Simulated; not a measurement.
A structure of (Ru,Ti) alloy cell Ru7Ti (hexagonal close-packed start) off equilibrium:

```
CELL_PARAMETERS angstrom
      0.02097    -4.73860    -4.36758
     -0.02097     4.73860    -4.36758
      5.44383    -0.02422     4.36758
ATOMIC_POSITIONS crystal
  Ru 0.59300 0.43251 0.27108
  Ru 0.19830 0.54274 0.98060
  Ru 0.68786 0.03230 0.98060
  Ru 0.33782 0.17986 0.77062
  Ru 0.44782 0.78203 0.48320
  Ru 0.95116 0.28537 0.48320
  Ru 0.08857 0.92808 0.27108
  Ru 0.84077 0.68281 0.77062
  Ti 0.56491 0.21141 0.52632
  Ti 0.14698 0.31973 0.21671
  Ru 0.66231 0.81547 0.22778
  Ru 0.30540 0.96700 0.02240
  Ru 0.40883 0.56836 0.72719
  Ru 0.91205 0.07108 0.73313
  Ru 0.05505 0.71813 0.52318
  Ru 0.79915 0.46314 0.01228
```

Method: PBE (plane waves to 420 eV, PAW). Scalar-relativistic, without spin–orbit coupling; the runs are not spin-polarised. Its k-point mesh 6×6×6, Fermi–Dirac width 0.05 eV.

**Question.** What forces act on the atoms (eV/Å, in the order given), and what is the pressure?

**Answer.** 
| atom | Fx | Fy | Fz |
|---|---|---|---|
| Ru1 | -0.790 | -0.635 | -0.527 |
| Ru2 | 0.630 | -0.167 | 0.074 |
| Ru3 | 0.630 | -0.167 | -0.074 |
| Ru4 | -0.603 | -0.074 | 0.386 |
| Ru5 | 0.351 | 0.053 | -0.231 |
| Ru6 | 0.351 | 0.053 | 0.231 |
| Ru7 | -0.790 | -0.635 | 0.527 |
| Ru8 | -0.603 | -0.074 | -0.386 |
| Ti9 | -0.280 | 0.153 | 0.000 |
| Ti10 | 0.603 | -0.304 | 0.000 |
| Ru11 | 0.802 | 0.983 | 0.000 |
| Ru12 | -0.660 | 0.266 | 0.000 |
| Ru13 | 0.789 | 0.320 | 0.000 |
| Ru14 | 0.371 | 0.012 | 0.000 |
| Ru15 | -0.951 | -0.013 | 0.000 |
| Ru16 | 0.148 | 0.230 | 0.000 |

Pressure: -0.21 GPa.
